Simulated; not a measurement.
**C (diamond structure), cut as [110] fin, 1.34 nm by 4.04 nm, 6 periods a cell, H-ended**

Computed with PBE, support functions at accuracy medium on the grid of 420 eV (PAW).

Basis: localised support functions (accuracy medium) on a full density matrix. k-points: zone centre alone; occupations: fixed; spin polarisation not allowed. No spin-orbit coupling.

 The period along the axis is held at the bulk value.

Levels round the gap, from the highest filled one. The participation number counts the atoms that a level spreads over, the last column its weight on the ending and the atoms that carry it.

```csv
level,E (eV),participation number,weight
"filled, level 3251",[?],910,0.06
"filled, level 3252",-0.27,779,0.03
"filled, level 3253",-0.23,782,0.03
"filled, level 3254",-0.20,802,0.02
"filled, level 3255",-0.19,776,0.02
"filled, level 3256",-0.15,901,0.06
"filled, level 3257",-0.11,856,0.04
"filled, level 3258",0.00,796,0.03
"empty, level 3259",[?],91,0.96
"empty, level 3260",2.66,211,0.97
"empty, level 3261",2.68,202,0.97
"empty, level 3262",2.75,193,0.98
"empty, level 3263",2.77,85,0.96
"empty, level 3264",2.80,281,0.95
"empty, level 3265",2.89,239,0.95
"empty, level 3266",[?],69,0.96
```

What belongs in the gaps?


- empty, level 3259, E (eV): 2.38
- empty, level 3266, E (eV): 2.91
- filled, level 3251, E (eV): -0.30
